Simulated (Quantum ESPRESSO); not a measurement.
# Quantum ESPRESSO run on CrAuS2 (R3m, 4 atoms in the cell): self-consistent single point

Method of the run: PBEsol, PSlibrary PAW (PBE) pseudopotentials (plane waves; Quantum ESPRESSO).

This input was run:

```fortran
&control
   calculation = 'scf'
   prefix = 'run'
   outdir = './tmp/'
   pseudo_dir = './'
   tprnfor = .true.
   tstress = .true.
/
&system
   ibrav = 0
   nat = 4
   ntyp = 3
   ecutwfc = 55
   ecutrho = 495
   occupations = 'smearing'
   smearing = 'marzari-vanderbilt'
   degauss = 0.019992
   nspin = 2
   starting_magnetization(2) = 0.214
   input_dft = 'pbesol'
/
&electrons
   conv_thr = 1.0d-10
   mixing_beta = 0.4
/
ATOMIC_SPECIES
Au   196.9666  Au.pbe-n-kjpaw_psl.1.0.0.UPF
Cr    51.9961  Cr.pbe-spn-kjpaw_psl.1.0.0.UPF
S     32.0600  S.pbe-n-kjpaw_psl.1.0.0.UPF
ATOMIC_POSITIONS crystal
Au    0.8327000000    0.8327000000    0.8327000000
Cr    0.3332670000    0.3332670000    0.3332670000
S     0.9403000000    0.9403000000    0.9403000000
S     0.7253000000    0.7253000000    0.7253000000
K_POINTS automatic
7 7 7  0 0 0
CELL_PARAMETERS angstrom
   1.7411499239     1.0052533773     7.1543330000
  -1.7411499239     1.0052533773     7.1543330000
   0.0000000000    -2.0105067545     7.1543330000
```

Log, with long lists cut:

```
     file Au.pbe-n-kjpaw_psl.1.0.0.UPF: wavefunction(s)  6S 5D renormalized
     file Cr.pbe-spn-kjpaw_psl.1.0.0.UPF: wavefunction(s)  3S 3P 3D renormalized
     file S.pbe-n-kjpaw_psl.1.0.0.UPF: wavefunction(s)  3S 3P renormalized

     Message from routine setup:
     using ibrav=0 with symmetry is DISCOURAGED, use correct ibrav instead
     G-vector sticks info
     --------------------
     sticks:   dense  smooth     PW     G-vecs:    dense   smooth      PW
     Sum        3543    1575    501                94397    27909    5051

     bravais-lattice index     =            0
     lattice parameter (alat)  =      14.0434  a.u.
     unit-cell volume          =     507.0242 (a.u.)^3
     number of atoms/cell      =            4
     number of atomic types    =            3
     number of electrons       =        37.00
     number of Kohn-Sham states=           23
     kinetic-energy cutoff     =      55.0000  Ry
     charge density cutoff     =     495.0000  Ry
     scf convergence threshold =      1.0E-10
     mixing beta               =       0.4000
     number of iterations used =            8  plain     mixing
     Exchange-correlation= PBESOL
                           (   1   4  10   8   0   0   0)

     crystal axes: (cart. coord. in units of alat)
               a(1) = (   0.234294   0.135270   0.962709 )
               a(2) = (  -0.234294   0.135270   0.962709 )
               a(3) = (   0.000000  -0.270540   0.962709 )

     reciprocal axes: (cart. coord. in units 2 pi/alat)
               b(1) = (  2.134067  1.232104  0.346245 )
               b(2) = ( -2.134067  1.232104  0.346245 )
               b(3) = (  0.000000 -2.464208  0.346245 )

     ./Au.pbe-n-kjpaw_psl.1.0.0.UPF
     Pseudo is Projector augmented-wave + core cor, Zval = 11.0
     Shape of augmentation charge: PSQ
     Using radial grid of 1279 points,  6 beta functions with:
     Q(r) pseudized with 0 coefficients

   [... lines left out ...]

     Starting magnetic structure
     atomic species   magnetization
     Au              0.000
     Cr              0.214
     S               0.000

      6 Sym. Ops. (no inversion) found

   Cartesian axes

     site n.     atom                  positions (alat units)
         1        Au     tau(   1) = (   0.0000000   0.0000000   2.4049428  )
         2        Cr     tau(   2) = (   0.0000000   0.0000000   0.9625172  )
         3        S      tau(   3) = (   0.0000000   0.0000000   2.7157052  )
         4        S      tau(   4) = (   0.0000000   0.0000000   2.0947580  )

     number of k points=    44  Marzari-Vanderbilt smearing, width (Ry)=  0.0200
                       cart. coord. in units 2pi/alat
        k(    1) = (   0.0000000   0.0000000   0.0000000), wk =   0.0029155
        k(    2) = (   0.0000000  -0.3520298   0.0494636), wk =   0.0174927
        k(    3) = (   0.0000000  -0.7040595   0.0989272), wk =   0.0174927
   [... 41 lines left out ...]

     Dense  grid:    94397 G-vectors     FFT dimensions: ( 100, 100, 100)

     Smooth grid:    27909 G-vectors     FFT dimensions: (  72,  72,  72)

     Initial potential from superposition of free atoms

     starting charge      36.9991, renormalised to      37.0000
     Self-consistent Calculation

     iteration #  1     ecut=    55.00 Ry     beta= 0.40
     Davidson diagonalization with overlap
     ethr =  1.00E-02,  avg # of iterations =  3.3

     total energy              =   -1140.13273595 Ry
     estimated scf accuracy    <       1.70413566 Ry

     total magnetization       =     2.40 Bohr mag/cell
     absolute magnetization    =     2.73 Bohr mag/cell

     iteration #  2     ecut=    55.00 Ry     beta= 0.40
     Davidson diagonalization with overlap
     ethr =  4.61E-03,  avg # of iterations =  4.8

     total energy              =   -1140.06658207 Ry
     estimated scf accuracy    <      14.31796209 Ry

     total magnetization       =     0.20 Bohr mag/cell
     absolute magnetization    =     0.38 Bohr mag/cell

     iteration #  3     ecut=    55.00 Ry     beta= 0.40
     Davidson diagonalization with overlap
     ethr =  4.61E-03,  avg # of iterations =  4.1

     total energy              =   -1141.06076670 Ry
     estimated scf accuracy    <       0.14436943 Ry

   [... lines left out ...]
     Davidson diagonalization with overlap
     ethr =  4.98E-12,  avg # of iterations =  2.7
     Minimization algorithm failed to find Fermi energy: reverting to bisection
     Possible cause: smearing is larger than the electronic band-gap.

     total energy              =   -1141.10589056 Ry
     estimated scf accuracy    <          2.7E-10 Ry

     total magnetization       =     3.00 Bohr mag/cell
     absolute magnetization    =     3.24 Bohr mag/cell

     iteration # 17     ecut=    55.00 Ry     beta= 0.40
     Davidson diagonalization with overlap
     ethr =  7.25E-13,  avg # of iterations =  4.2
     Minimization algorithm failed to find Fermi energy: reverting to bisection
     Possible cause: smearing is larger than the electronic band-gap.

     Magnetic moment per site  (integrated on atomic sphere of radius R)
     atom   1 (R=0.128)  charge=  7.6077  magn=  0.0040
     atom   2 (R=0.132)  charge= 11.8602  magn=  2.6166
     atom   3 (R=0.128)  charge=  3.8500  magn= -0.0322
     atom   4 (R=0.128)  charge=  3.8562  magn= -0.0333
     End of self-consistent calculation

 ------ SPIN UP ------------

          k = 0.0000 0.0000 0.0000 (  3517 PWs)   bands (ev):

   -63.2680 -34.7586 -34.7207 -34.7207  -5.4172  -3.6845   1.5132   4.6086
     4.9245   4.9245   6.0580   6.0580   6.2051   6.2051   6.8671   7.4834
     7.8214   7.8214   8.4403   8.4403  11.8902  11.8902  11.8960

          k = 0.0000-0.3520 0.0495 (  3493 PWs)   bands (ev):

   -63.2676 -34.7576 -34.7267 -34.7222  -5.2091  -3.6251   1.7026   4.4626
     4.8453   4.9624   5.9684   5.9983   6.1843   6.2396   6.9079   7.2002
     7.3199   7.6688   8.4688   8.8434  11.1152  11.6089  12.1048

   [... 42 blocks of this kind left out ...]

 ------ SPIN DOWN ----------

          k = 0.0000 0.0000 0.0000 (  3517 PWs)   bands (ev):

   -60.4105 -32.0060 -31.8716 -31.8716  -5.3281  -3.6812   1.7288   4.6584
     5.2298   5.2298   6.0733   6.0733   6.7635   6.7635   6.8760   8.4479
     8.4479   9.4348  10.3436  10.3436  12.8721  13.0179  13.0179

          k = 0.0000-0.3520 0.0495 (  3493 PWs)   bands (ev):

   -60.4101 -32.0049 -31.8788 -31.8733  -5.1273  -3.6193   1.9082   4.7694
     4.9089   5.2132   6.0035   6.2168   6.2947   6.7725   7.3753   7.4126
     8.0387   9.6653  10.4836  10.8181  12.3713  12.7107  13.0373

   [... 42 blocks of this kind left out ...]

     the Fermi energy is     9.1884 ev

!    total energy              =   -1141.10589056 Ry
     estimated scf accuracy    <          4.9E-11 Ry
     smearing contrib. (-TS)   =       0.00260794 Ry
     internal energy E=F+TS    =   -1141.10849850 Ry

     The total energy is F=E-TS. E is the sum of the following terms:
     one-electron contribution =    -124.39810562 Ry
     hartree contribution      =      85.55187013 Ry
     xc contribution           =     -64.07010266 Ry
     ewald contribution        =    -193.59807160 Ry
     one-center paw contrib.   =    -844.59408876 Ry

     total magnetization       =     3.00 Bohr mag/cell
     absolute magnetization    =     3.24 Bohr mag/cell

     convergence has been achieved in  17 iterations

     Forces acting on atoms (cartesian axes, Ry/au):

     atom    1 type  1   force =    -0.00000000    0.00000000    0.00168540
     atom    2 type  2   force =    -0.00000000    0.00000000   -0.00478279
     atom    3 type  3   force =    -0.00000000    0.00000000    0.00555487
     atom    4 type  3   force =     0.00000000    0.00000000   -0.00245749

     Total force =     0.007913     Total SCF correction =     0.000010

          total   stress  (Ry/bohr**3)                   (kbar)     P=      -23.32
  -0.00011416   0.00000000  -0.00000000          -16.79        0.00       -0.00
   0.00000000  -0.00011416   0.00000000            0.00      -16.79        0.00
  -0.00000000   0.00000000  -0.00024727           -0.00        0.00      -36.38

   JOB DONE.
```

The run converged in 17 iterations.

The starting cell comes from a database of published, mostly measured structures (it also holds non-ambient and calculated ones), without a prior relaxation at this level. With one magnetic atom in the cell only a parallel order is possible.

Cost on one core of a shared machine: roughly 10 min.
